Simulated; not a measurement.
## Pb, response to strain

Take Pb in the fcc (Cu type) structure (space group Fm-3m, No. 225; a = 4.934 Å; relaxed with 0.1 eV smearing) as the base. Axes: x, y, z lie along the cube axes.

Strains are applied to the cell and any free atomic positions relax; under biaxial strain the out-of-plane vector relaxes too.

All numbers come from PBEsol/PAW, no SOC.

```csv
"biaxial strain, plane normal [111], relaxed out of plane (%)",out-of-plane strain (%)
0,0.00
0.42,?
0.83,-0.76
1.25,-1.15
1.67,-1.56
2.08,-1.96
2.5,-2.34
```

### Question
Fit ε⊥ = −νε + γε² (strains in %) to the rows shown and predict the withheld row.

### Answer
Least squares on the printed values gives ν = 0.91 (the biaxial Poisson response) and γ = -0.011 (largest residual 0.01 %); this predicts -0.39 %, and the run gives -0.39 %, in agreement.

Stability against distortions was not tested.
